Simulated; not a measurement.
GaAs in the zinc blende type, held in plane at the (001) lattices named and relaxed along the normal at PBE; compressive side. Left out are strains over 5 %, unequal in-plane strains and gaps under 0.1 eV.

Methods: PBE (plane waves to 420 eV, PAW); HSE06 with spin-orbit coupling (plane waves to 420 eV, PAW). Geometries and values that name no level are of the first. Values not marked SOC have no spin–orbit coupling; PBE gaps are too small against experiment. HSE06 ran on meshes of its own (4×4×3); its edges and gaps are taken over the mesh and over extra points off it, mostly where PBE has its edges.

```tsv
in-plane lattice of	in-plane strain (%)	HSE06+SOC gap (eV)
GaP	-4.160	1.12
AlP	-4.130	1.13
AlAs -3 %	-3.280	1.09
GaP +1 %	-3.200	1.09
GaAs -3 %	-2.970	1.08
GaP +2 %	-2.240	1.04
GaAs -2 %	-1.970	1.03
Ge -2 %	-1.640	1.01
AlAs -1 %	-1.280	withheld
GaAs -1 %	-0.9700	0.98
AlAs	-0.2800	0.93
```

Question: Fit y = a + b x to the rows shown by least squares, with x the second column and y the third, and predict the withheld row.

Answer: The fit gives a = 0.928 and b = -0.0491, with a root-mean-square miss of 0.006 on the rows shown. At x = -1.280 it predicts 0.99; the run gives 0.99, a miss of 0.00.
